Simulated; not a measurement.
Band offset of AlN/GaN (11-20) on GaN by the potential line-up, from a (11-20) superlattice of 7 layers of AlN and 7 of GaN (both in the wurtzite type), in-plane lattice that of GaN; the cell holds Al14N28Ga14. Offsets are the edge of GaN less that of AlN.

Levels used, each named beside its values: PBE (plane waves to 420 eV, PAW); HSE06 (plane waves to 420 eV, PAW). Geometries and values that name no level are of the first. Spin–orbit coupling is left out; PBE gaps are too small against experiment. Its k-point mesh 4×5×1, Fermi–Dirac width 0.01 eV. HSE06 ran on meshes of its own (3×3×1, 4×4×7, 4×4×6); its edges and gaps are taken over the mesh and over extra points off it, mostly where PBE has its edges.

```json
[
 {"quantity (eV)": "valence edge over the bulk's mean potential (HSE06)", "AlN": "2.395", "GaN": "3.312"},
 {"quantity (eV)": "conduction edge over the same (HSE06)", "AlN": "7.141", "GaN": "6.249"}
]
```

In the superlattice the mean electrostatic potential energy in GaN lies -0.293 eV against that in AlN (PBE).

Task: Work out the offsets and the type of alignment.

Result: Valence: 3.312 − (2.395) + (-0.293) = +0.62 eV. Conduction: 6.249 − (7.141) + (-0.293) = -1.19 eV. The junction is type I (straddling).
